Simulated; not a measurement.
**Worked energetics: Si(100) with buckled dimers**

Periodic model of Si(100) with buckled dimers, 5 layers (cell 7.7 x 15.3 Å; k mesh 2x1x1). Method: PBE-D3(BJ) (plane waves to 420 eV, PAW). The slab states were run without spin polarisation. Energies are electronic; tops by NEB or saddle search, between relaxed ends that need not be the lowest states, on an unconverged cell and mesh. A partial Hessian shows a single imaginary mode at the top, within the atoms moved.

Step: the adsorbed fragment of NH3 loses a further H to the nearest free site, starting from the product of an earlier step (NH3 dissociates at its N-H bond, N on Si and H on Si (intradimer)).

Total energies of the cell in eV (only differences have meaning):

| state | energy (eV) |
|---|---|
| start | -26119.320 |
| top of the barrier | -26117.281 |
| end | -26117.640 |

Q: Work out the barrier, the reaction energy, the back barrier, the rate at 773 K and the temperature at which it reaches one per second, for an assumed prefactor of 1e13 per second.

A: Barrier = -26117.281 - (-26119.320) = 2.04 eV. Reaction energy = -26117.640 - (-26119.320) = +1.68 eV. Back barrier = -26117.281 - (-26117.640) = 0.36 eV.
With an assumed prefactor of 1e13 per second, the rate at 773 K (kT = 0.0666 eV) is 1e13 x exp(-2.04 / 0.0666) = about 10^-0.3 per second, and it reaches one per second at T = 2.04 / (8.617e-5 x ln 1e13) = about 790 K. A hydrogen atom moves in this step, so zero-point energy and tunnelling, left out here, usually make it faster, above all at low temperature.
